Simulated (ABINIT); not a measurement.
Input and output of a self-consistent single point for YZn (Fm-3m, 2 atoms in the cell) (ABINIT).

Level of theory: PBEsol, PAW (JTH v2.0 PBE PAW, files made for PBE) (plane waves; ABINIT).

The change in words: lattice scaled by 0.98. Reference geometry:
```yaml
crystal:
  lattice:
    - [0.00000, 2.96299, 2.96299]
    - [2.96299, 0.00000, 2.96299]
    - [2.96299, 2.96299, 0.00000]
  atoms:
    - { symbol: Y, position: [0.00000, 0.00000, 0.00000] }
    - { symbol: Zn, position: [0.50000, 0.50000, 0.50000] }
```

Reference input (self-consistent single point, DFT, PBEsol, plane waves, PAW (JTH v2.0 PBE PAW, files made for PBE)): pseudos = [Y.GGA_PBE-JTH.xml, Zn.GGA_PBE-JTH.xml]; ecut = 30 Ha; pawecutdg = 60 Ha; ixc = -116133; occopt = 3; tsmear = 0.1 eV; ngkpt = 13 13 13; nshiftk = 1; shiftk = 0 0 0; potentials = JTH v2.0 PBE PAW; nband = 17; kptopt = 1. This run's input differs from it in these lines:

```diff
@@ -3,5 +3,5 @@
 pseudos "Y.GGA_PBE-JTH.xml, Zn.GGA_PBE-JTH.xml"
-acell 7.9185072331 7.9185072331 7.9185072331
+acell 7.7601362867 7.7601362867 7.7601362867
 rprim
-         0.0000000000    0.7071067812    0.7071067812
+        -0.0000000000    0.7071067812    0.7071067812
          0.7071067812    0.0000000000    0.7071067812
```

Output, abridged:

```
--- !BeginCycle
solver: {iscf: 17, nstep: 50, nline: 4, wfoptalg: 10, }
tolerances: {tolvrs: 1.00E-12, }
...

     iter   Etot(hartree)      deltaE(h)  residm     nres2
 ETOT  1  -101.98430306273    -1.020E+02 1.189E+01 2.303E+01
 ETOT  2  -103.01734857616    -1.033E+00 7.129E-01 1.068E+01
 ETOT  3  -103.00979664598     7.552E-03 2.033E-01 3.352E+00
 ETOT  4  -103.01002607603    -2.294E-04 7.952E-02 2.897E+00
 ETOT  5  -103.00891610511     1.110E-03 5.103E-02 9.605E-01
   [... 11 lines left out ...]
 ETOT 17  -103.00792996918    -2.018E-12 2.941E-04 2.297E-09
 ETOT 18  -103.00792996918     4.874E-12 1.161E-04 8.581E-12
 ETOT 19  -103.00792996918    -3.467E-12 1.602E-04 1.070E-12
 ETOT 20  -103.00792996918    -1.350E-12 6.320E-05 3.092E-13
 At SCF step   20       nres2   =  3.09E-13 < tolvrs=  1.00E-12 =>converged.

 Cartesian components of stress tensor (hartree/bohr^3)
  sigma(1 1)= -2.18419585E-05  sigma(3 2)=  0.00000000E+00
  sigma(2 2)= -2.18419585E-05  sigma(3 1)=  0.00000000E+00
  sigma(3 3)= -2.18419585E-05  sigma(2 1)=  0.00000000E+00

 ----iterations are completed or convergence reached----

 reduced coordinates (array xred) for    2 atoms
       0.000000000000      0.000000000000      0.000000000000
       0.500000000000      0.500000000000      0.500000000000
 cartesian forces (eV/Angstrom) at end:
    1     -0.00000000000000    -0.00000000000000    -0.00000000000000
    2     -0.00000000000000    -0.00000000000000    -0.00000000000000
 frms,max,avg= 0.0000000E+00 0.0000000E+00   0.000E+00  0.000E+00  0.000E+00 e/A
   [... lines left out ...]
 Fermi (or HOMO) energy (eV) =   7.78371   Average Vxc (eV)=  -9.91159
   [... lines left out ...]
'-kT*entropy'       : -2.62280682694613E-03
total_energy        : -1.03007929856255E+02
total_energy_eV     : -2.80298831994250E+03
...

-Cartesian components of stress tensor (GPa)         [Pressure=  6.4261E-01 GPa]
- sigma(1 1)= -6.42612496E-01  sigma(3 2)=  0.00000000E+00
- sigma(2 2)= -6.42612496E-01  sigma(3 1)=  0.00000000E+00
- sigma(3 3)= -6.42612496E-01  sigma(2 1)=  0.00000000E+00

 Calculation completed.
```

The run converged in 20 iterations. 

The starting cell is a hypothetical rock-salt arrangement of YZn from a database of computed structures, without a prior relaxation at this level; the known compound has the CsCl structure (Pm-3m). For this run, on top of that: lattice scaled by 0.98. The potentials were made for another functional than the one used.

These are the values that this program gave, and no reference: the one-centre exchange-correlation terms come from a truncated expansion.

Cost on one core of a shared machine: roughly 3 min.
